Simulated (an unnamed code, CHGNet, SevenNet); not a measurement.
**Ni3Ge (Pm-3m, No. 221, 4 atoms in the cell; start mp-21008): properties by level of theory**

```tsv
level (code)	lattice constant a (Å)	enthalpy of formation (eV/atom)
CHGNet 0.3.0	3.568	(withheld)
CHGNet-r²SCAN	3.536	(withheld)
SevenNet-0	3.566	-0.280
LDA (unnamed code)	(withheld)	-0.355
PBE (unnamed code)	3.578	-0.284
PBE-D3(BJ) (unnamed code)	3.536	-0.342
```

Problem. Complete the blanks.

Solution. 
- CHGNet 0.3.0, enthalpy of formation (eV/atom): -0.307
- CHGNet-r²SCAN, enthalpy of formation (eV/atom): -0.273
- LDA (unnamed code), lattice constant a (Å): 3.489

Caveats: the relaxation could not lower the start's symmetry, so the cell can be a saddle point above a distorted one (CHGNet 0.3.0, CHGNet-r²SCAN, SevenNet-0, LDA, PBE, PBE-D3(BJ)). The unnamed code's density-functional and Hartree–Fock values are scalar-relativistic unless marked +SOC, with PAW data made under PBE.

The crystal itself was run without spin with LDA, PBE, PBE-D3(BJ); a magnetic state was not tried in these runs.

Static lattice: no zero-point or thermal effects.

A start named mp-… is a Materials Project structure, which need not be a measured phase.
